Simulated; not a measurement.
A (0001) superlattice of 6 layers of AlN and 6 of GaN (both in the wurtzite type), in-plane lattice that of GaN strained by +1 %; the cell holds Al6N12Ga6. The layers are 14.7 Å (AlN) and 15.7 Å (GaN) thick, and the averaged potential energy of an electron has a slope of +5.9 MV/cm × e in AlN.

Calculation: PBE (plane waves to 420 eV, PAW). Scalar-relativistic, without spin–orbit coupling. Its k-point mesh 9×9×1, Fermi–Dirac width 0.01 eV.

Problem. What slope does periodicity ask of GaN, and what drop builds up across AlN?

Solution. The potential must return over a period, so the slope in GaN is −(+5.9) × 14.7 / 15.7 = -5.5 MV/cm × e if the steps at the two interfaces cancel; the supercell shows -5.0. The drop across AlN is 0.86 eV.
